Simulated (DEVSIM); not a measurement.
Device: TiN/SiON/p-GaSb capacitor, at 250 K.

```
layer (left to right)  material  thickness (nm)  Na (cm⁻³)
---------------------  --------  --------------  ---------
1                          SiON            9.20          -
2                          GaSb            3000       4e16
```

Metal gate on the left, work function 4.7 eV. Fixed charge at the semiconductor interface 1.8e10 cm⁻² (in units of +e); no interface traps.

The device is made up for the run: typed textbook-type constants, with dimensions and the other settings drawn at random. Values at 300 K; Nc and Nv go as T^1.5, mobilities as T to minus their exponent, the gap by Varshni's rule with the affinity fixed.

| parameter | SiON | GaSb |
|---|---|---|
| gap (eV) | 7 | 0.726 |
| affinity (eV) | 1.4 | 4.06 |
| permittivity | 5.5 | 15.7 |
| Nc (cm⁻³) | - | 2.1e17 |
| Nv (cm⁻³) | - | 1.8e19 |
| Varshni α (eV/K) | - | 0.00042 |
| Varshni β (K) | - | 140 |

Model (solved in DEVSIM): 1D Poisson equation in equilibrium, Boltzmann statistics, complete ionisation; no quantum confinement or tunnelling. Metal contacts follow the ideal Schottky-Mott rule: no Fermi-level pinning, no interface dipoles.

### Question
Tabulate band edges, carrier densities and field at -0.55 V on the gate.

### Answer
Energies count from the Fermi level of the right contact; mesh points crowd at the junctions.

```json
[
 {"x (μm)": "0.000", "Ec (eV)": "3.850", "Ev (eV)": "-3.150", "n (cm⁻³)": "< 1e2", "p (cm⁻³)": "< 1e2", "field (V/cm)": "-500000"},
 {"x (μm)": "0.001230", "Ec (eV)": "3.788", "Ev (eV)": "-3.212", "n (cm⁻³)": "< 1e2", "p (cm⁻³)": "< 1e2", "field (V/cm)": "-500000"},
 {"x (μm)": "0.003426", "Ec (eV)": "3.678", "Ev (eV)": "-3.322", "n (cm⁻³)": "< 1e2", "p (cm⁻³)": "< 1e2", "field (V/cm)": "-500000"},
 {"x (μm)": "0.006540", "Ec (eV)": "3.521", "Ev (eV)": "-3.479", "n (cm⁻³)": "< 1e2", "p (cm⁻³)": "< 1e2", "field (V/cm)": "-500000"},
 {"x (μm)": "0.008831", "Ec (eV)": "3.406", "Ev (eV)": "-3.594", "n (cm⁻³)": "< 1e2", "p (cm⁻³)": "< 1e2", "field (V/cm)": "-500000"},
 {"x (μm)": "0.009905", "Ec (eV)": "0.717", "Ev (eV)": "-0.027", "n (cm⁻³)": "560", "p (cm⁻³)": "3.8e18", "field (V/cm)": "-130000"},
 {"x (μm)": "0.01210", "Ec (eV)": "0.695", "Ev (eV)": "-0.050", "n (cm⁻³)": "1600", "p (cm⁻³)": "1.4e18", "field (V/cm)": "-77000"},
 {"x (μm)": "0.01966", "Ec (eV)": "0.661", "Ev (eV)": "-0.084", "n (cm⁻³)": "7700", "p (cm⁻³)": "2.8e17", "field (V/cm)": "-28000"},
 {"x (μm)": "0.03336", "Ec (eV)": "0.637", "Ev (eV)": "-0.107", "n (cm⁻³)": "23000", "p (cm⁻³)": "9.4e16", "field (V/cm)": "-10000"},
 {"x (μm)": "0.06324", "Ec (eV)": "0.623", "Ev (eV)": "-0.122", "n (cm⁻³)": "44000", "p (cm⁻³)": "4.9e16", "field (V/cm)": "-2000"},
 {"x (μm)": "0.1325", "Ec (eV)": "0.619", "Ev (eV)": "-0.126", "n (cm⁻³)": "53000", "p (cm⁻³)": "4.0e16", "field (V/cm)": "-76"},
 {"x (μm)": "0.3637", "Ec (eV)": "0.619", "Ev (eV)": "-0.126", "n (cm⁻³)": "53000", "p (cm⁻³)": "4.0e16", "field (V/cm)": "≈ 0"},
 {"x (μm)": "0.7833", "Ec (eV)": "0.619", "Ev (eV)": "-0.126", "n (cm⁻³)": "53000", "p (cm⁻³)": "4.0e16", "field (V/cm)": "≈ 0"},
 {"x (μm)": "1.654", "Ec (eV)": "0.619", "Ev (eV)": "-0.126", "n (cm⁻³)": "53000", "p (cm⁻³)": "4.0e16", "field (V/cm)": "≈ 0"},
 {"x (μm)": "2.536", "Ec (eV)": "0.619", "Ev (eV)": "-0.126", "n (cm⁻³)": "53000", "p (cm⁻³)": "4.0e16", "field (V/cm)": "≈ 0"},
 {"x (μm)": "2.793", "Ec (eV)": "0.619", "Ev (eV)": "-0.126", "n (cm⁻³)": "53000", "p (cm⁻³)": "4.0e16", "field (V/cm)": "≈ 0"},
 {"x (μm)": "2.910", "Ec (eV)": "0.619", "Ev (eV)": "-0.126", "n (cm⁻³)": "53000", "p (cm⁻³)": "4.0e16", "field (V/cm)": "≈ 0"},
 {"x (μm)": "2.966", "Ec (eV)": "0.619", "Ev (eV)": "-0.126", "n (cm⁻³)": "53000", "p (cm⁻³)": "4.0e16", "field (V/cm)": "≈ 0"},
 {"x (μm)": "2.995", "Ec (eV)": "0.619", "Ev (eV)": "-0.126", "n (cm⁻³)": "53000", "p (cm⁻³)": "4.0e16", "field (V/cm)": "≈ 0"},
 {"x (μm)": "3.003", "Ec (eV)": "0.619", "Ev (eV)": "-0.126", "n (cm⁻³)": "53000", "p (cm⁻³)": "4.0e16", "field (V/cm)": "≈ 0"},
 {"x (μm)": "3.007", "Ec (eV)": "0.619", "Ev (eV)": "-0.126", "n (cm⁻³)": "53000", "p (cm⁻³)": "4.0e16", "field (V/cm)": "≈ 0"},
 {"x (μm)": "3.009", "Ec (eV)": "0.619", "Ev (eV)": "-0.126", "n (cm⁻³)": "53000", "p (cm⁻³)": "4.0e16", "field (V/cm)": "≈ 0"}
]
```
